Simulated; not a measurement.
**PBE against PBEsol: hypothetical diamond Zr, 5 layers**

The reference is Zr in the diamond structure (space group Fd-3m, No. 227; a = 6.278 Å; a hypothetical phase, not in the database extracts checked). Axes: x, y, z lie along the cube axes.

(Cell as relaxed with PBE.)

Levels (PAW): PBE (420 eV, scalar-relativistic without spin-orbit coupling); PBEsol (420 eV, no spin-orbit coupling).

Each level relaxes its own structure.

```tsv
base	PBE	PBEsol
volume per atom	30.93 Å³	28.90 Å³
lattice parameter a	6.278 Å	6.137 Å
band gap	zero	zero
```

Now apply this change: a free-standing slab of 5 layers (10 atoms, 2 a layer) is cut normal to [110], with 15 Å of vacuum and the in-plane cell held at bulk.

```
quantity                           PBE      PBEsol
-----------------------------  -------  ----------
shortest interatomic distance  2.524 Å  (withheld)
band gap                          zero  (withheld)
```

### Question
Given the PBE results, estimate those of PBEsol.

### Answer

- shortest interatomic distance, PBEsol: 2.518 Å
- band gap, PBEsol: zero

PBE's shortest interatomic distance lies 0.006 Å above PBEsol's (0.2 %); the two agree on the band gap. Neither level is exact; PBEsol is the comparison here, not a measurement.

Stability against distortions was not tested. The final runs are not spin-polarised. They therefore do not rule out a magnetic state of this hypothetical slab; ordinary (hcp) Zr is non-magnetic.
